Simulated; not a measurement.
## Element substitutions in K

The reference is K in the bcc (W type) structure (space group Im-3m, No. 229; a = 5.2794 Å).

Each row replaces one element on all its sites; cell and atoms are relaxed.

Levels (PAW): PBE (420 eV, no SOC); PBEsol (420 eV, scalar-relativistic without spin-orbit coupling).

The base cell above is that of PBE; each level relaxes its own structures.

```csv
case,"lattice parameter a, PBE","lattice parameter a, PBEsol"
K → Rb,5.674 Å,5.564 Å
K → Li,3.435 Å,…
K → Cs,6.150 Å,…
```

**Question.** Some entries are withheld; estimate them.

**Answer.** 
- K → Li, lattice parameter a, PBEsol: 3.434 Å
- K → Cs, lattice parameter a, PBEsol: 5.998 Å

The two levels differ by at most about 0.153 Å. They put the cases in the same order.

Stability against distortions was not tested. All final runs are without spin polarisation.
